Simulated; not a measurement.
Start of a relaxation of GaS on GaS on GaS on GaS (facing S atop S, which symmetry holds and which is mostly a maximum against sliding):

```
CELL_PARAMETERS angstrom
      3.59134     0.00000     0.00000
     -1.79567     3.11019     0.00000
      0.00000     0.00000    45.86000
ATOMIC_POSITIONS crystal
  S  0.66667 0.33333 0.19625
  Ga 0.33333 0.66667 0.22002
  Ga 0.33333 0.66667 0.27366
  S  0.66667 0.33333 0.29743
  S  0.66667 0.33333 0.36502
  Ga 0.00000 0.00000 0.38879
  Ga 0.00000 0.00000 0.44243
  S  0.66667 0.33333 0.46620
  S  0.66667 0.33333 0.53380
  Ga 0.33333 0.66667 0.55757
  Ga 0.33333 0.66667 0.61121
  S  0.66667 0.33333 0.63498
  S  0.66667 0.33333 0.70257
  Ga 0.00000 0.00000 0.72634
  Ga 0.00000 0.00000 0.77998
  S  0.66667 0.33333 0.80375
```

These are PBE+D3(BJ) (plane waves to 420 eV, PAW) values and carry that method's errors. Spin–orbit coupling is left out. Its k-point mesh 9×9×1, Fermi–Dirac width 0.01 eV. A dipole correction is on.

Held fixed: the whole cell; free forces relaxed under 0.012 eV/Å.

What does it relax into, and how much energy is released?

The energy falls by 0.307 eV, and the end has space group P-3m1, which the start had and the run cannot lower; the largest move of an atom within the cell is 0.851 Å (Ga14).

```
CELL_PARAMETERS angstrom
      3.59134     0.00000     0.00000
     -1.79567     3.11019     0.00000
      0.00000     0.00000    45.86000
ATOMIC_POSITIONS crystal
  S  0.66667 0.33333 0.17788
  Ga 0.33333 0.66667 0.20169
  Ga 0.33333 0.66667 0.25511
  S  0.66667 0.33333 0.27889
  S  0.66667 0.33333 0.35903
  Ga 0.00000 0.00000 0.38279
  Ga 0.00000 0.00000 0.43618
  S  0.66667 0.33333 0.45994
  S  0.66667 0.33333 0.54006
  Ga 0.33333 0.66667 0.56382
  Ga 0.33333 0.66667 0.61721
  S  0.66667 0.33333 0.64097
  S  0.66667 0.33333 0.72111
  Ga 0.00000 0.00000 0.74489
  Ga 0.00000 0.00000 0.79831
  S  0.66667 0.33333 0.82212
```
